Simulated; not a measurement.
Here is the system:

End structure of the (311) surface of fcc Pd in its 1x1 cell, outermost plane spacing 1.19 Å in the ideal cut:

```
CELL_PARAMETERS angstrom
      2.78861     0.00000     0.00000
     -1.39431     4.62439     0.00000
      0.00000     0.00000    26.00000
ATOMIC_POSITIONS crystal
  Pd 0.72867 0.45769 0.32079
  Pd 0.45781 0.91629 0.36092
  Pd 0.18154 0.36343 0.40941
  Pd 0.90930 0.81860 0.45409
  Pd 0.63636 0.27273 0.50000
  Pd 0.36343 0.72685 0.54591
  Pd 0.09119 0.18202 0.59059
  Pd 0.81492 0.62916 0.63908
  Pd 0.54406 0.08776 0.67921
```

Slab: 9 atoms, 9.5 Å thick at the start (thin: gaps and levels are the slab's own); k 14x8x1, smearing 0.1 eV, dipole-corrected; single point; on the structure that PBE left under its start's symmetry; no spin, no spin-orbit, no U.

**Question.** Estimate the work function of the top face that the program with r2SCAN, at the PBE geometry returns for this input.

**Answer.** 4.87 eV

**Question.** Estimate the surface energy (mean of both faces) that r2SCAN, at the PBE geometry returns for this input.

**Answer.** 113 meV/Å²
